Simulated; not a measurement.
N on the Si site in 3C silicon carbide: one set of geometries, relaxed with PBE, evaluated (PAW, plane waves to 420 eV, 500 eV under r2SCAN) with PBE, r2SCAN.

Details: 64-site cell; 2×2×2 shifted k-points; start: the Si site; charged states image-corrected; energies good to tenths of an eV.

```csv
quantity,PBE,r2SCAN
host gap (eV),1.37,1.72
ε(+1/0) above the VBM (eV),1.26,1.30
"neutral formation energy against N2 molecule in a box, silicon (eV)",6.07,6.56
largest moment on one atom at charge 0 (μB),0.26,0.31
```

PBE narrows the gap by 0.35 eV against r2SCAN, the highest level run, and puts the (+1/0) level at 1.26 eV above the valence-band maximum against 1.30 eV, a difference too small to resolve at this accuracy.

The program is a first-principles code.
